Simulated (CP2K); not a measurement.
Input and output of a self-consistent single point for BeSe (F-43m, 2 atoms in the cell) (CP2K).

Computed with PBE, GPW, DZVP-MOLOPT-SR-GTH basis, GTH-PBE potentials (GTH_POTENTIALS) (CP2K).

The change in words: lattice scaled by 0.98. Reference geometry:
```
BeSe
1.0
    3.67511     0.00000     0.00000
    1.83756     3.18274     0.00000
    1.83756     1.06091     3.00072
Be Se
1 1
Direct
  0.00000   0.00000   0.00000
  0.25000   0.25000   0.25000
```

Reference input (self-consistent single point, DFT PBE, GPW, DZVP-MOLOPT-SR-GTH basis, GTH-PBE potentials (GTH_POTENTIALS)): CUTOFF = 600 Ry; REL_CUTOFF = 40 Ry; KPOINTS/SCHEME = MONKHORST-PACK 11 11 11; XC_FUNCTIONAL = PBE; Be/BASIS_SET = DZVP-MOLOPT-SR-GTH-q4; Be/POTENTIAL = GTH-PBE-q4; Se/BASIS_SET = DZVP-MOLOPT-SR-GTH-q6; Se/POTENTIAL = GTH-PBE-q6; METHOD = GPW; EPS_DEFAULT = 1e-10; NGRIDS = 5; SCF_GUESS = ATOMIC. This run's input differs from it in these lines:

```diff
@@ -59,4 +59,4 @@
     &CELL
-      ABC 3.67511500 3.67511529 3.67511530
-      ALPHA_BETA_GAMMA 60.00000098 59.99999366 59.99999362
+      ABC 3.60161300 3.60161294 3.60161346
+      ALPHA_BETA_GAMMA 59.99999828 59.99999505 59.99999031
       PERIODIC XYZ
```

Output (repeated stretches shortened):

```
 SCF WAVEFUNCTION OPTIMIZATION

  Step     Update method      Time    Convergence         Total energy    Change
     1 NoMix/Diag. 0.30E+00      -     1.53580738       -24.3747461113 -2.44E+01
     2 Broy./Diag. 0.30E+00      -     0.00801112       -23.9892191207  3.86E-01
     3 Broy./Diag. 0.30E+00      -     0.03560344       -24.0274012535 -3.82E-02
     4 Broy./Diag. 0.30E+00      -     0.00600518       -24.1135973258 -8.62E-02
     5 Broy./Diag. 0.30E+00      -     0.00326192       -24.1454375394 -3.18E-02
     6 Broy./Diag. 0.30E+00      -     0.00107639       -24.1553191827 -9.88E-03
   [... 3 lines left out ...]
    10 Broy./Diag. 0.30E+00      -     0.00001298       -24.1544958406 -4.30E-05
    11 Broy./Diag. 0.30E+00      -     0.00000115       -24.1545092561 -1.34E-05
    12 Broy./Diag. 0.30E+00      -     0.00000281       -24.1544984065  1.08E-05
    13 Broy./Diag. 0.30E+00      -     0.00000023       -24.1544970767  1.33E-06
  *** SCF run converged in    13 steps ***

  Overlap energy of the core charge distribution:               0.00000000012687
  Self energy of the core charge distribution:                -33.80031713200133
  Core Hamiltonian energy:                                      4.98380452473560
  Hartree energy:                                               9.60334782226341
  Exchange-correlation energy:                                 -4.94133229185237

  Total energy:                                               -24.15449707672782

                     Mulliken Population Analysis

 #  Atom  Element  Kind  Atomic population                           Net charge
       1     Be       1          3.709450                              0.290550
       2     Se       2          6.290550                             -0.290550
   [... lines left out ...]

 STRESS| Analytical stress tensor [bar]
 STRESS|                        x                   y                   z
 STRESS|      x        4.96722539639E+04   3.44807633651E+02   2.43816008024E+02
 STRESS|      y        3.44807633651E+02   4.92737488419E+04   1.40384680384E+02
 STRESS|      z        2.43816008024E+02   1.40384680384E+02   4.91745771628E+04
 STRESS| 1/3 Trace                                             4.93735266562E+04
```

The run converged in 13 iterations. Against the reference run the free energy rises by 13.7 meV/atom, the pressure goes from -0.20 to 4.94 GPa, the largest force hardly changes (0.000 to 0.001 eV/Å) and the gap on the mesh goes from 3.580 to 3.446 eV.

The starting cell comes from a database of computed structures (which also holds hypothetical and non-ambient phases and stackings), without a prior relaxation at this level. Its lattice was rescaled by a random factor within 2.5 % of one. For this run, on top of that: lattice scaled by 0.98. Values carry the incompleteness of an atom-centred basis. It is small here (19 functions for the two atoms) and describes the conduction band poorly, so both gaps are well above PBE's converged ones. With a pressure of about 5 GPa the cell is away from its equilibrium volume at this level.
